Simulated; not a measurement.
One structure in several materials: (110) film, 12 layers, bare. Model cells with vacuum, each cut from its own PBE crystal and relaxed in the symmetry of the start; in-plane lattice held, smallest surface cell. Spin was allowed only where a name says so.

Candidates: AlN (zinc blende, the less common polytype); InAs (zinc blende); SiC (zinc blende, 3C); InP (zinc blende). Scalar-relativistic, no spin-orbit coupling.

Problem. Put the candidates in order of gap, lowest first, for PBE.

Solution. InAs (zinc blende) (0.16 eV), SiC (zinc blende, 3C) (0.35 eV), InP (zinc blende) (0.75 eV), AlN (zinc blende, the less common polytype) (2.7 eV)
